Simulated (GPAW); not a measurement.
GPAW is run on CdTe (F-43m, 2 atoms in the cell), and the run fails. The aim is a self-consistent single point with DFT PBE, plane waves, GPAW PAW datasets PBE (gpaw-data 1.0.1).

Cell that was meant: a = 4.6820 Å, b = 4.6820 Å, c = 4.6820 Å, α = 60.00°, β = 60.00°, γ = 60.00°.

Part of the input:

```python
                    [3.310669, 0.000000, 3.310669],
                    [3.310669, 3.310669, 0.000000]],
              scaled_positions=[[0.000000, 0.000000, 0.000000],
                                [0.250000, 0.250000, 0.250000]])

calc = GPAW(mode=PW(600),
            xc='PBE',
```

The program printed (abridged):

```
Input parameters:
  convergence: {bands: -6,
                forces: 0.001}
  kpts: [9 9 9]
  maxiter: 120
  mode: {ecut: 600.0,
         name: pw}
  nbands: -8
  occupations: {name: methfessel-paxton,
                order: 0,
                width: 0.05}
  symmetry: {symmorphic: False,
             tolerance: 0.0005}
  xc: PBE

species:
  Cd:
    name: Cadmium
    Z: 48.0
    valence: 12
    core: 36
    charge: 0.0
    file: Cd.PBE.gz

    # Using partial waves for Cd as LCAO basis

  Te:
    name: Tellurium
    Z: 52.0
    valence: 6
    core: 46
    charge: 0.0
    file: Te.PBE.gz

    # Using partial waves for Te as LCAO basis

Reference energy: -336963.801770  # eV

Spin-paired calculation

Convergence criteria:
 Maximum [total energy] change in last 3 cyles: 0.0005 eV / valence electron
 Maximum integral of absolute [dens]ity change: 0.0001 electrons / valence electron
 Maximum integral of absolute [eigenst]ate change: 4e-08 eV^2 / valence electron
 Maximum change in the atomic [forces] across last 2 cycles: 0.001 eV/Ang OR
Maximum error relative to the maximum force is below inf
 Maximum number of scf [iter]ations: 120

Traceback (most recent call last):
   [... frames left out ...]
ValueError: K-points can only be used with PBCs!
```

**Question.** Read the log: what does the program object to, and what is the fix?

**Answer.** The fault is periodic boundary conditions left out; here the program stops on it instead of giving results. To fix it, switch periodicity on. The program stopped before any SCF iteration.

The sound input it was made from differs as follows (other fixes are possible):
```diff
-                                [0.250000, 0.250000, 0.250000]])
+                                [0.250000, 0.250000, 0.250000]],
+              pbc=True)
```

With that input, the run converged in 16 iterations: free energy E − TS (from the program's reference atoms) -5.0784 eV; top of the valence band (on the code's own zero) 3.08 eV; gap on the k-point mesh 0.58 eV; pressure -0.36 GPa (DFT PBE, plane waves, GPAW PAW datasets PBE (gpaw-data 1.0.1)).

On the sound input: the starting cell comes from a database of computed structures (which also holds hypothetical and non-ambient phases and stackings), without a prior relaxation at this level. Its lattice was rescaled by a random factor within 2.5 % of one. Spin-orbit coupling is off.
